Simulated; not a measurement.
# Sensitivity of a calculation on NaBr (Fm-3m, 2 atoms in the cell) to its settings

```
NaBr
1.0
    0.00000     2.91741     2.91741
    2.91741     0.00000     2.91741
    2.91741     2.91741     0.00000
Na Br
1 1
Direct
  0.00000   0.00000   0.00000
  0.50000   0.50000   0.50000
```

Base run A: HSE06, PAW files made with PBE run with an electronic-structure code, self-consistent single point.

Its settings: basis.ecutwfc = 420 eV; kpoints.mp_grid.grid = 7 7 7; hamiltonian.xc = hse06; hamiltonian.pseudopotentials = {kind: paw} (the program's default PAW files); scf.occupations.method = fixed.

The starting cell comes from a database of computed structures (which also holds hypothetical and non-ambient phases and stackings), without a prior relaxation at this level. Its lattice was rescaled by a random factor within 2.5 % of one. The program's pressure includes its estimate of the finite-basis (Pulay) stress.

ΔF is the free energy per atom less that of run A. A dash stands where there is no value to compare (another energy zero or no entropy term, no result, no spin, no clean gap, or a mesh too coarse for one). Total energies depend on the potentials, the functional and any Hubbard or dispersion term, so they are compared only between runs that share all of them.

Run A gave: pressure (GPa) 1.96; gap on the mesh (eV) 5.602.

Runs:
- B: hamiltonian.xc: hse06 → pbe [PBE]
- C: hamiltonian.xc: hse06 → pbe0 [PBE0]
- D: scf.convergence.dr2_threshold: default (1e-07 eV) → 1e-06 eV
- E: scf.mixing.algorithm: default (the program chose MSR1) → anderson; scf.mixing.beta: default → 0.1
- F: scf.mixing.algorithm: default (the program chose MSR1) → broyden

What does run B change against A?

The pressure goes from 1.96 to 2.50 GPa and the gap on the mesh goes from 5.602 to 4.373 eV.

What does run C change against A?

The pressure moves little (1.96 to 1.90 GPa) and the gap on the mesh goes from 5.602 to 6.292 eV.

| run | ΔF (meV/atom) | pressure (GPa) | gap on the mesh (eV) |
|---|---|---|---|
| A | 0.00 | 1.96 | 5.602 |
| B | – | 2.50 | 4.373 |
| C | – | 1.90 | 6.292 |
| D | 0.00 | 1.96 | 5.602 |
| E | 0.00 | 1.95 | 5.602 |
| F | 0.00 | 1.96 | 5.602 |

Keys are those of the program.
